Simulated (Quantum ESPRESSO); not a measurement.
Worked example: self-consistent single point of Fe (Im-3m, 1 atom in the cell) in Quantum ESPRESSO.

Level of theory: PBE, PseudoDojo standard norm-conserving (PBE) pseudopotentials (plane waves; Quantum ESPRESSO).

```xyz
1
Lattice="1.4307 1.4307 1.4307 -1.4307 1.4307 1.4307 -1.4307 -1.4307 1.4307" Properties=species:S:1:pos:R:3 pbc="T T T"
Fe     0.0000     0.0000     0.0000
```
Moments meant for the start (each program seeds them in its own way; μB, in the order of the atoms Fe): 2.5.

Reference input (self-consistent single point, DFT, PBE, plane waves, PseudoDojo standard norm-conserving (PBE) pseudopotentials): ecutwfc = 90 Ry; occupations = smearing; smearing = gauss; degauss = 0.0073499 Ry; nspin = 2; potentials = {Fe: Fe.upf}; K_POINTS = automatic 10 10 10 0 0 0; conv_thr = 1e-10 Ry; mixing_beta = 0.2. This run's input differs from it in these lines:

```diff
@@ -16,3 +16,3 @@
  smearing = 'gauss'
- degauss = 0.0073499
+ degauss = 0.00147
  nspin = 2
@@ -29,3 +29,3 @@
 K_POINTS automatic
-10 10 10  0 0 0
+12 12 12  0 0 0
```

Log, with long lists cut:

```
     Self-consistent Calculation

     iteration #  1     ecut=    90.00 Ry     beta= 0.20

     Threshold (ethr) on eigenvalues was too large:
     Diagonalizing with lowered threshold

     total energy              =    -250.66603924 Ry
     estimated scf accuracy    <       0.02861201 Ry

     total magnetization       =     2.26 Bohr mag/cell
     absolute magnetization    =     2.28 Bohr mag/cell

     iteration #  2     ecut=    90.00 Ry     beta= 0.20

     total energy              =    -250.67197855 Ry
     estimated scf accuracy    <       0.01110227 Ry

     total magnetization       =     2.32 Bohr mag/cell
   [... lines left out ...]

     total magnetization       =     2.33 Bohr mag/cell
     absolute magnetization    =     2.38 Bohr mag/cell

   [... 10 blocks of this kind left out ...]

     iteration # 14     ecut=    90.00 Ry     beta= 0.20

     total energy              =    -250.67937539 Ry
     estimated scf accuracy    <          2.0E-10 Ry

     total magnetization       =     2.33 Bohr mag/cell
     absolute magnetization    =     2.47 Bohr mag/cell

     iteration # 15     ecut=    90.00 Ry     beta= 0.20

     Magnetic moment per site  (integrated on atomic sphere of radius R)
     atom   1 (R=0.357)  charge= 14.4187  magn=  2.3933
     End of self-consistent calculation

     Number of k-points >= 100: set verbosity='high' to print the bands.

     the Fermi energy is    17.8358 ev

!    total energy              =    -250.67937539 Ry
     estimated scf accuracy    <          6.2E-13 Ry
     smearing contrib. (-TS)   =      -0.00002593 Ry
     internal energy E=F+TS    =    -250.67934946 Ry

     total magnetization       =     2.33 Bohr mag/cell
     absolute magnetization    =     2.47 Bohr mag/cell

     convergence has been achieved in  15 iterations

     Forces acting on atoms (cartesian axes, Ry/au):

     atom    1 type  1   force =     0.00000000    0.00000000    0.00000000

     Total force =     0.000000     Total SCF correction =     0.000000

          total   stress  (Ry/bohr**3)                   (kbar)     P=      -37.20
  -0.00025289   0.00000000  -0.00000000          -37.20        0.00       -0.00
   0.00000000  -0.00025289   0.00000000            0.00      -37.20        0.00
  -0.00000000   0.00000000  -0.00025289           -0.00        0.00      -37.20

   JOB DONE.
```

The run converged in 15 iterations. Against the reference run the free energy drops by 2.7 meV/atom, the pressure goes from -5.68 to -3.72 GPa and the size of the net moment goes from 2.21 to 2.33 μB/atom. The smearing was cut fivefold while the mesh grew only from 10×10×10 to 12×12×12, which is too coarse for a metal at so narrow a smearing. The shifts in moment and pressure are therefore largely k-point sampling error, and the new values aren't converged.

The starting cell has typed, rounded lattice constants, without a prior relaxation at this level. Its lattice was rescaled by up to half a per cent. With one magnetic atom in the cell only a parallel order is possible. With a pressure of about -4 GPa the cell is away from its equilibrium volume at this level.

Cost on one core of a shared machine: roughly 30 s.
